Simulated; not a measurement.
zinc blende AlP, (001) cell, strained to Si (held in plane at the lattice of Si): strain -0.66 and -0.66 % in plane, +0.60 % along the normal after relaxing.

```
CELL_PARAMETERS angstrom
      3.86904     0.00000     0.00000
      0.00000     3.86904     0.00000
      0.00000     0.00000     5.54124
ATOMIC_POSITIONS crystal
  Al 0.00000 0.00000 0.00000
  P  0.50000 0.00000 0.25000
  Al 0.50000 0.50000 0.50000
  P  0.00000 0.50000 0.75000
```

Levels used, each named beside its values: PBE (plane waves to 420 eV, PAW); PBE with spin-orbit coupling (plane waves to 420 eV, PAW); HSE06 (plane waves to 420 eV, PAW); HSE06 with spin-orbit coupling (plane waves to 420 eV, PAW). Geometries and values that name no level are of the first. Values not marked SOC have no spin–orbit coupling; PBE gaps are too small against experiment. Its k-point mesh 8×8×6, Fermi–Dirac width 0.01 eV. HSE06 ran on meshes of its own (5×5×4, 4×4×3); its edges and gaps are taken over the mesh and over extra points off it, mostly where PBE has its edges.

All levels ran on one geometry.

| level | mesh | gap (eV) | valence edge over the mean potential (eV) | conduction edge (eV) |
|---|---|---|---|---|
| PBE | 8×8×6 | 1.58 | 2.74 | 4.31 |
| HSE06 | 5×5×4 | 2.26 | 2.26 | 4.52 |
| PBE+SOC | 8×8×6 | 1.56 | 2.76 | 4.31 |
| HSE06+SOC | 4×4×3 | 2.24 | 2.28 | 4.52 |
